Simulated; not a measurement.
Consider a 32-atom cell of (Ga,In)P started in the zinc blende structure, site fractions Ga 0.875, In 0.125, short-range order -0.05 in the first shell of the mixed sites (0 is random, a negative value favours unlike neighbours), space group Fmm2 at the end, an ordered arrangement that its symmetry holds. Its start:

```xyz
32
Lattice="-5.5475 5.5475 5.5487 5.5475 -5.5475 5.5487 5.5507 5.5507 -5.5487" Properties=species:S:1:pos:R:3 pbc="T T T"
Ga     5.5956     2.8219    -2.8222
In     5.5762    -0.0255     0.0101
Ga     5.5363    -2.8176     2.7729
Ga     2.8208     5.5619    -2.7758
Ga    -0.0305    -0.0286    -0.0136
In     2.7482     2.8024     0.0101
Ga     2.7634    -0.0103     2.8326
Ga     5.5610     2.7873     2.8326
Ga     2.8043    -2.7452     5.5351
Ga    -0.0248     5.5755     0.0182
Ga    -0.0438     2.7625     2.7729
Ga     2.7882     5.5945     2.7729
Ga     0.0286     0.0305     5.5351
Ga     2.8017     2.7489     5.5668
Ga    -2.8187     5.5025     2.7264
Ga    -2.8023     2.7432     5.5351
P      1.3806    -1.3931     4.1780
P      7.0243     1.4807     1.4644
P      1.2948     4.2559    -1.4776
P     -1.3869     1.3869     4.1735
P      1.3002     1.2962     1.4644
P      4.2544     4.2505     1.4644
P      4.1622     1.3885     4.1656
P     -4.1544     4.1669     4.1780
P     -1.3812     4.1633     1.3806
P      1.3874     6.9319     1.3806
P      1.4822     4.0685     4.0711
P      4.1606    -4.1606     4.1735
P      1.3896     1.3926     6.9293
P      4.1581     4.1611    -4.1681
P      4.1622     1.3885    -1.5670
P      4.0700    -1.4736     1.4644
```

The mixing enthalpy is taken against the end members in the zinc blende type, relaxed in the same cell and mesh.

Level of theory: PBE (plane waves to 420 eV, PAW). Scalar-relativistic, without spin–orbit coupling; PBE gaps are too small against experiment. Its k-point mesh 3×3×3, Fermi–Dirac width 0.01 eV.

| end member | weight | volume per atom (Å³) | PBE gap (eV) |
|---|---|---|---|
| GaP | 0.875 | 20.88 | 1.57 |
| InP | 0.125 | 26.46 | 0.44 |

**Question.** Predict the alloy's volume, bond lengths, mixing enthalpy and gap.

**Answer.** 
| Quantity | Result |
|---|---|
| volume per atom | 21.51 Å³ |
| Ga–P bonds | 2.391 Å on average, from 2.370 to 2.411 (56) |
| In–P bonds | 2.537 Å on average, from 2.529 to 2.543 (8) |
| mixing enthalpy per site of the mixed sublattice | 18 meV |
| departure of the mean lattice parameter from Vegard's line | under 0.15 %, inside the noise of the relaxations |
| PBE gap over the mesh and listed points off it | 1.34 eV |
